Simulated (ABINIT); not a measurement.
Input and output of a self-consistent single point for Al3Ir (P6_3/mmc, 8 atoms in the cell) (ABINIT).

Method: PBEsol, PAW (JTH v2.0 PBE PAW, files made for PBE) (plane waves; ABINIT 10.0.3).

The change in words: lattice scaled by 0.98. Reference geometry:
```xyz
8
Lattice="4.3735 0.0000 0.0000 -2.1867 3.7875 0.0000 0.0000 0.0000 7.9281" Properties=species:S:1:pos:R:3 pbc="T T T"
Al     0.0000     0.0000     1.9820
Al     0.0000     0.0000     5.9461
Al     0.0000     2.5250     4.5974
Al     2.1867     1.2625     3.3307
Al     2.1867     1.2625     0.6334
Al     0.0000     2.5250     7.2947
Ir     0.0000     2.5250     1.9820
Ir     2.1867     1.2625     5.9461
```

Reference input (self-consistent single point, DFT, PBEsol, plane waves, PAW (JTH v2.0 PBE PAW, files made for PBE)): pseudos = [Al.GGA_PBE-JTH.xml, Ir.GGA_PBE-JTH.xml]; ecut = 21 Ha; pawecutdg = 42 Ha; pawxcdev = 0; ixc = -116133; occopt = 7; tsmear = 0.136 eV; ngkpt = 7 7 4; nshiftk = 1; shiftk = 0 0 0; potentials = JTH v2.0 PBE PAW; nband = 31. This run's input differs from it in these lines:

```diff
@@ -5,5 +5,5 @@
 rprim
-         8.2646553638    0.0000003521    0.0000000000
-        -4.1323279868    7.1574013225    0.0000000000
-         0.0000000000    0.0000000000   14.9819509167
+         8.0993622286    0.0000000376    0.0000000000
+        -4.0496811469    7.0142534256    0.0000000000
+         0.0000000000    0.0000000000   14.6823121630
 natom 8
@@ -13,10 +13,10 @@
 xcart
-         0.0000000000    0.0000000000    1.9820267500
-         0.0000000000    0.0000000000    5.9460802500
-        -0.0000001076    2.5250225082    4.5974299682
-         2.1867335834    1.2625113473    3.3306770318
-         2.1867335834    1.2625113473    0.6333764682
-        -0.0000001076    2.5250225082    7.2947305318
-        -0.0000001076    2.5250225082    1.9820267500
-         2.1867335834    1.2625113473    5.9460802500
+         0.0000000000    0.0000000000    1.9423862500
+         0.0000000000    0.0000000000    5.8271587500
+        -0.0000000115    2.4745220495    4.5054814500
+         2.1429989514    1.2372610347    3.2640635499
+         2.1429989514    1.2372610347    0.6207089500
+        -0.0000000115    2.4745220495    7.1488360499
+        -0.0000000115    2.4745220495    1.9423862500
+         2.1429989514    1.2372610347    5.8271587500
       Angstrom
```

Log, with long lists cut:

```
--- !BeginCycle
solver: {iscf: 17, nstep: 100, nline: 4, wfoptalg: 10, }
tolerances: {tolvrs: 1.00E-12, }
...

     iter   Etot(hartree)      deltaE(h)  residm     nres2
 ETOT  1  -158.99553820764    -1.590E+02 2.433E+01 2.919E+01
 ETOT  2  -167.12681419761    -8.131E+00 4.182E-02 1.295E+01
 ETOT  3  -167.07244706927     5.437E-02 1.457E-02 2.727E+00
 ETOT  4  -167.05189556671     2.055E-02 9.951E-03 5.833E-01
 ETOT  5  -167.05143324239     4.623E-04 2.068E-03 8.376E-02
   [... 12 lines left out ...]
 ETOT 18  -167.05159166722    -1.805E-11 2.736E-04 5.281E-11
 ETOT 19  -167.05159166723    -3.496E-12 1.984E-04 4.042E-12
 ETOT 20  -167.05159166723    -1.279E-12 2.135E-04 1.420E-12
 ETOT 21  -167.05159166723     4.547E-13 1.690E-04 7.029E-13
 At SCF step   21       nres2   =  7.03E-13 < tolvrs=  1.00E-12 =>converged.

 Cartesian components of stress tensor (hartree/bohr^3)
  sigma(1 1)=  5.38065521E-05  sigma(3 2)=  0.00000000E+00
  sigma(2 2)=  5.38065521E-05  sigma(3 1)=  0.00000000E+00
  sigma(3 3)=  5.62146923E-05  sigma(2 1)=  1.80402662E-14

 ----iterations are completed or convergence reached----

 reduced coordinates (array xred) for    8 atoms
       0.000000002189      0.000000002182      0.250000002184
       0.000000002189      0.000000002182      0.750000002184
       0.333333335522      0.666666668849      0.579890001441
       0.666666668855      0.333333335516      0.420110002927
       0.666666668855      0.333333335516      0.079890001441
       0.333333335522      0.666666668849      0.920110002927
   [... lines left out ...]
 Fermi (or HOMO) energy (eV) =  10.78588   Average Vxc (eV)= -10.70554
   [... lines left out ...]
'-kT*entropy'       : -6.84213071699284E-04
total_energy        : -1.67051591551276E+02
total_energy_eV     : -4.54570498212571E+03
...

-Cartesian components of stress tensor (GPa)         [Pressure= -1.6067E+00 GPa]
- sigma(1 1)=  1.58304315E+00  sigma(3 2)=  0.00000000E+00
- sigma(2 2)=  1.58304315E+00  sigma(3 1)=  0.00000000E+00
- sigma(3 3)=  1.65389307E+00  sigma(2 1)=  5.30762867E-10

 Calculation completed.
```

The run converged in 21 iterations. Against the reference run the free energy goes down by 35.4 meV/atom, the pressure goes from -9.77 to -1.61 GPa and the largest force goes from 0.071 to 0.056 eV/Å.

The starting cell comes from a database of computed structures (which also holds hypothetical and non-ambient phases and stackings), without a prior relaxation at this level. Its lattice was rescaled by a random factor within 2.5 % of one. For this run, on top of that: lattice scaled by 0.98. Spin polarisation is off. The potentials were made for another functional than the one used.

Cost on one core of a shared machine: roughly 4 min.
